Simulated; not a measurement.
Starting geometry of a relaxation of a model of amorphous Ti$_{14}$Si$_{10}$N$_{28}$, as a machine-learned potential (CHGNet) left it. It is a model cell: composition and starting density were chosen by hand, and all elements were melted together. Formal charges leave 12 electrons over.

```
Ti7N14Si5
1.0
    8.44445     0.00000     0.00000
    0.00000     8.44445     0.00000
    0.00000     0.00000     8.44445
Ti Si N
14 10 28
Direct
  0.99004   0.78895   0.96321
  0.54629   0.06987   0.09281
  0.78493   0.00637   0.40544
  0.06662   0.27975   0.41098
  0.38250   0.25233   0.32327
  0.37548   0.54862   0.18287
  0.01366   0.57634   0.25188
  0.49441   0.59970   0.51145
  0.80722   0.41316   0.62113
  0.30957   0.63555   0.88513
  0.17870   0.25443   0.05874
  0.14540   0.89690   0.24835
  0.71429   0.10783   0.75340
  0.21681   0.76534   0.55612
  0.36536   0.05109   0.66214
  0.48562   0.30942   0.89691
  0.22050   0.36864   0.67665
  0.02586   0.05456   0.61876
  0.84498   0.47827   0.92883
  0.67185   0.77188   0.07520
  0.45983   0.88129   0.35346
  0.87821   0.72553   0.61376
  0.70806   0.31700   0.34999
  0.87687   0.11993   0.05944
  0.28275   0.56441   0.64023
  0.88198   0.41897   0.37388
  0.49939   0.67971   0.00723
  0.67835   0.37755   0.83853
  0.05874   0.02547   0.07098
  0.82629   0.63066   0.07636
  0.45193   0.28866   0.09342
  0.75424   0.95548   0.97566
  0.85477   0.93248   0.64538
  0.16053   0.68646   0.06942
  0.31446   0.22750   0.55532
  0.19289   0.39498   0.25168
  0.01221   0.72497   0.44498
  0.48522   0.11151   0.82175
  0.93641   0.61232   0.78354
  0.64213   0.85763   0.26200
  0.70592   0.20507   0.52918
  0.02606   0.05097   0.40823
  0.34028   0.71431   0.34336
  0.74263   0.16509   0.21375
  0.28852   0.37894   0.86858
  0.70536   0.62722   0.57484
  0.02607   0.27602   0.65447
  0.94919   0.31250   0.99894
  0.18260   0.95910   0.70794
  0.45257   0.89671   0.55751
  0.53778   0.43413   0.35157
  0.35876   0.02356   0.24548
```

Calculation: PBE, scalar-relativistic without spin-orbit coupling (plane waves to 420 eV, PAW). Sampling: a 2×2×2 shifted mesh; Fermi-Dirac width 0.1 eV; no spin polarisation. The cell may change its volume and shape.

Cut-offs for bonds: Ti-Ti 3.12 Å, Ti-Si 2.78 Å, Ti-N 2.76 Å, Si-Si 2.60 Å, Si-N 2.04 Å, N-N 1.70 Å. Two cations that share two anions don't count as bonded, nor two that share one unless they lie closer than Ti-Ti 3.04 Å, Ti-Si 2.71 Å, Si-Si 2.38 Å.

### Question
What does the relaxation do?

### Answer
The energy falls by 42 meV/atom in 24 steps, and the largest force component goes from 0.79 to 0.027 eV/Å. The run converged. The volume changes by -0.4 %, to 599.8 Å³ (the energy change holds a step of up to some meV/atom where a fresh plane-wave basis is taken at the new cell). Stress components of up to 0.0 GPa stay. Mean coordination at one set of cut-offs (metal atoms count anions alone where O, N, F or Cl are present): Ti 5.21 to 4.93, Si 4.00 to 4.00, N 4.04 to 3.89.

### Question
How do the atoms move (Å, apart from the cell's own change and a common shift)?

### Answer

| atom | dx | dy | dz |
|---|---|---|---|
| N50 | 0.57 | 0.23 | 0.00 |
| Ti12 | 0.04 | 0.45 | -0.31 |
| N34 | -0.07 | 0.39 | -0.06 |
| N49 | 0.08 | -0.02 | -0.38 |
| Ti13 | -0.21 | -0.10 | -0.31 |
| N35 | 0.36 | -0.01 | 0.07 |
| Ti4 | -0.21 | 0.04 | -0.23 |
| N37 | -0.03 | -0.21 | 0.24 |
| N47 | 0.17 | 0.03 | -0.24 |
| N46 | -0.03 | -0.12 | 0.26 |
| N43 | 0.06 | -0.04 | 0.28 |
| Ti10 | -0.05 | -0.07 | 0.27 |
| Ti6 | 0.18 | -0.09 | 0.18 |
| N40 | 0.07 | -0.22 | 0.14 |
| Ti14 | -0.10 | -0.24 | -0.01 |
| N29 | -0.14 | 0.15 | -0.16 |
| N52 | 0.18 | -0.09 | 0.13 |
| N25 | 0.18 | 0.02 | 0.16 |
| Si18 | 0.12 | 0.01 | -0.20 |
| N36 | -0.04 | 0.21 | 0.06 |
| Ti5 | -0.21 | -0.01 | 0.06 |
| Ti11 | -0.09 | 0.16 | -0.06 |
| N38 | -0.11 | -0.13 | 0.09 |
| Ti2 | -0.16 | -0.02 | -0.10 |
| N42 | -0.10 | -0.07 | -0.14 |
| N44 | -0.17 | -0.01 | -0.08 |
| N26 | -0.06 | 0.11 | -0.13 |
| Si24 | -0.16 | 0.05 | -0.07 |
| Si17 | 0.16 | -0.06 | -0.04 |
| Ti9 | 0.08 | -0.13 | 0.09 |
| Si22 | -0.04 | -0.01 | 0.15 |
| Si21 | 0.12 | -0.01 | 0.10 |
| N28 | -0.02 | -0.15 | 0.02 |
| N32 | -0.13 | -0.08 | 0.01 |
| N31 | -0.15 | -0.02 | 0.01 |
| Ti1 | -0.11 | 0.10 | 0.00 |
| Si15 | 0.14 | -0.01 | -0.04 |
| N27 | -0.06 | -0.04 | 0.13 |
| Ti8 | 0.09 | 0.01 | 0.10 |
| N41 | 0.08 | 0.03 | -0.11 |
| Ti3 | -0.06 | -0.10 | 0.06 |
| N33 | 0.09 | 0.08 | 0.04 |
| Ti7 | 0.00 | 0.12 | 0.03 |
| N48 | -0.06 | 0.03 | -0.09 |
| Si20 | 0.00 | -0.05 | 0.07 |
| N45 | 0.00 | -0.08 | -0.03 |
| Si16 | -0.05 | -0.04 | 0.03 |
| Si19 | -0.06 | -0.03 | 0.00 |
| Si23 | -0.06 | 0.03 | -0.03 |
| N39 | 0.01 | 0.02 | 0.05 |
| N30 | -0.02 | 0.01 | -0.01 |
| N51 | -0.01 | 0.01 | -0.01 |
